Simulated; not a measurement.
Band offsets of CdTe less Sn at a (110) junction, both in the zinc blende type on the lattice of Sn strained by -2 %, plain interfaces, from a 7/7 superlattice relaxed at PBE. Every level ran on that geometry; hybrids on coarser meshes.

Methods: PBE (plane waves to 420 eV, PAW); HSE06 (plane waves to 420 eV, PAW); HSE06 with spin-orbit coupling (plane waves to 420 eV, PAW). Geometries and values that name no level are of the first. Values not marked SOC have no spin–orbit coupling. Its k-point mesh 7×5×1, Fermi–Dirac width 0.01 eV. HSE06 ran on meshes of its own (4×3×4, 4×3×1); its edges and gaps are taken over the mesh and over extra points off it, mostly where PBE has its edges.

| level | valence offset (eV) | conduction offset (eV) | alignment |
|---|---|---|---|
| HSE06 | -1.13 | – | – |
| HSE06+SOC | -0.93 | – | – |

**Question.** Why is there no PBE row?

**Answer.** At PBE the valence and conduction bands overlap in strained Sn and in the superlattice, so band counts don't tell the edges and the line-up can't be trusted. The missing gap in Sn isn't PBE's doing alone: unstrained grey tin is a zero-gap semimetal in nature too.
